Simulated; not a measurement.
Results of r²SCAN0 (PAW) for BeCl2 (Ibam, No. 72).

Run with plane-wave cutoff 520 eV, 6×6×6 k mesh, Fermi–Dirac smearing 0.01 eV, scalar-relativistic PAW data made under PBE.

The cell is the one relaxed with PBEsol. Conventional cell: a = 5.6686 Å, b = 10.5376 Å, c = 5.1971 Å, α = 90.00°, β = 90.00°, γ = 90.00°.

```xyz
6
Lattice="-2.8343 5.2688 2.5985 2.8343 -5.2688 2.5985 2.8343 5.2688 -2.5985" Properties=species:S:1:pos:R:3 pbc="T T T"
Be     0.0000     0.0000     1.2993
Be     0.0000     0.0000     3.8978
Cl     1.7395     6.3654     0.0000
Cl     1.0948    -1.0966     2.5985
Cl     1.7395     4.1722     2.5985
Cl     1.0948     1.0966     0.0000
```

Task: List the 20 lowest band energies at Γ above −25 eV (eV, relative to the valence band maximum), grouping those that round alike.

Result: At Γ: -15.85, -14.92, -14.67, -14.66, -4.00, -3.85, -3.59, -2.39, -2.24, -1.83, -1.73, -1.55, -0.63, -0.43, -0.42, -0.19, 8.90, 9.39, 10.74, 11.39.

Note: the cell is over a tenth larger than the published one: the level's own overestimate first of all, though another phase or state, or a fault of the published cell, is possible; the run warned that its exchange threshold was loose for the stress; the cell has widely spaced layers and the level no dispersion term, so their spacing and the moduli can rest on weak binding.
